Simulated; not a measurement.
Base system: V$_{2}$O$_{3}$ in the corundum structure (space group R-3c, No. 167; a = 4.775 Å, c = 14.234 Å (hexagonal axes); ferromagnetic).

Computed with PBEsol (PAW, without spin-orbit coupling), earlier PAW set.

Before the change:

The magnetic state is ferromagnetic. The pressure comes out as 0.0 GPa and the largest site moment is 0.80 μB. The band gap comes out as zero.

One thing is altered: an isotropic linear strain of −0.76 %, atoms relaxed at fixed cell.

### Question
What happens to the magnetic state?

### Answer
The magnetic state is still ferromagnetic.

### Question
What does the calculation give for the pressure after the change?

### Answer
The pressure (mean of the normal stresses, compression positive) goes from zero to 6.1 GPa.

### Question
What does the calculation give for the largest site moment after the change?

### Answer
The largest site moment falls only slightly, from 0.80 μB to 0.78 μB.

### Question
What happens to the energy relative to the base?

### Answer
The energy rises by 4.0 meV/atom.

### Question
What does the calculation give for the band gap after the change?

### Answer
The band gap remains zero.

This is a low-moment state, well below the 2 μB of a high-spin V³⁺ ion. Higher-moment states and other magnetic orders, which the real material may have, were not ruled out. Stability against distortions was not tested. No Hubbard U is applied, and correlation can decide whether such a compound is a metal. The base started in P-1 and relaxed to R-3c at this level.
